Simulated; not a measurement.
Native point defects in zinc-blende BN, N-rich limit (Δμ(B) = -2.35 eV, Δμ(N) = 0.00 eV), Fermi level 4.00 eV above the valence-band maximum.

Method: PBE, PAW (plane waves to 420 eV). Details: 64-site cell; 2×2×2 shifted k-points; host gap 4.46 eV; charged states image-corrected; corrections pass 1 eV, so highly charged states may be off by several tenths; flagged in the runs: for some of the defects a doubtful potential alignment, a strain field that reaches the edge of the cell.

```csv
defect,charge,E_f at the VBM (eV)
N vacancy (broken-bond start),+1,3.81
N vacancy (broken-bond start),0,7.56
N interstitial started as a split pair with N,+1,7.99
N interstitial started as a split pair with N,0,9.03
N interstitial started as a split pair with N,−1,11.66
B interstitial,+3,7.59
B interstitial,+2,9.60
B interstitial,+1,10.28
B interstitial,0,13.83
```

Problem. Which of these defects is cheapest at this Fermi level, each in its lowest charge state (E_f = E_f(VBM) + q E_F)?

Solution. N vacancy (broken-bond start): q = 0, 7.56 + (0)(4.0) = 7.56 eV; N interstitial started as a split pair with N: q = −1, 11.66 + (−1)(4.0) = 7.66 eV; B interstitial: q = 0, 13.83 + (0)(4.0) = 13.83 eV. The broken-bond start relaxed back to a plain N vacancy with four nearly equal B neighbours. Not listed: B on the N site, N on the B site, B vacancy. The cheapest of those listed is N vacancy (broken-bond start), though the next lies within the error of the cell.
